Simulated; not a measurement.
WC, response to strain

Consider WC (space group P-6m2, No. 187; relaxed with 0.1 eV smearing).

```
WC
1.0
    2.92246     0.00000     0.00000
   -1.46123     2.53092     0.00000
    0.00000     0.00000     2.84619
W C
1 1
Cartesian
  0.00000   0.00000   0.00000
  0.00000   1.68728   1.42310
```

Cartesian axes are those of the cell as printed.

Strains are applied to the cell and any free atomic positions relax.

The values are results of an electronic-structure code, PBE, PAW, cutoff 420 eV, no SOC, not measurements.

Candidates:
(a) uniaxial strain ε_xx = −1.50 %
(b) uniaxial strain ε_xx = +2.00 %
(c) uniaxial strain ε_xx = +1.00 %

Notes on the quantities. energy relative to the base: free energy F.

Q: Order them by energy relative to the base, lowest first.

A: (c) uniaxial strain ε_xx = +1.00 % (+2.2 meV/atom), (a) uniaxial strain ε_xx = −1.50 % (+5.4 meV/atom), (b) uniaxial strain ε_xx = +2.00 % (+8.8 meV/atom)

No phonon test of stability was made. All final runs are without spin polarisation.
